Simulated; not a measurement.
Name crystals whose logarithmic mean phonon energy lies between 22 and 35 meV and whose mean free path at 300 K lies between 7 and 11 nm, by PBEsol, DFPT electron-phonon coupling, linearised Boltzmann equation.

Many crystals can fit; among those computed here:
- LiFeP (P4/nmm): 27 meV, 9.2 nm
- NbO (Pm-3m): 27 meV, 9.2 nm
- WB2 (P6_3/mmc): 30 meV, 10.8 nm
- TiTc (Pm-3m): 23 meV, 8.8 nm
- Be5Au (F-43m): 35 meV, 9.3 nm

Metals; harmonic phonons alone scatter; means over directions. The mean free path is weighted by the current that each state carries. Halving the electron mesh moves these values by up to 5 %; q meshes are mostly untested. Some of the runs warned that the eigensolver left states short of its tolerance. Spin-orbit coupling is left out.

Formula and space group known from diffraction (Crystallography Open Database), not checked to be the room-temperature form: Be5Au (F-43m), LiFeP (P4/nmm), NbO (Pm-3m), TiTc (Pm-3m), WB2 (P6_3/mmc). Treated as nonmagnetic (a ferromagnetic start lost its moment, other orders weren't tried): LiFeP (P4/nmm). The missing spin-orbit coupling matters most for Be5Au (F-43m), WB2 (P6_3/mmc).
